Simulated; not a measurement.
Start from SnO$_{2}$ in the rutile structure (space group P4_2/mnm, No. 136; a = 4.828 Å, c = 3.238 Å). Axes: x, y, z lie along a, b, c of the conventional cell.

Method: PBE, spin-orbit coupling left out.

Strains are applied to the cell and any free atomic positions relax.

One change was made to it. Results:

| quantity | base | after |
|---|---|---|
| band gap | 0.68 eV | 0.50 eV |
| pressure (mean of the normal stresses, compression positive) | 0.00 GPa | -3.53 GPa |
| shortest interatomic distance | 2.089 Å | 2.097 Å |

Q: Which of these changes matches the shifts?
(A) uniaxial strain ε_xx = +0.60 %
(B) uniaxial strain ε_xx = +3.00 %
(C) uniaxial strain ε_xx = +2.40 %

A: C, uniaxial strain ε_xx = +2.40 %. For comparison, the pressure in the other runs: uniaxial strain ε_xx = +3.00 % gives -4.32 GPa; uniaxial strain ε_xx = +0.60 % gives -0.94 GPa.

Stability against distortions was not tested.
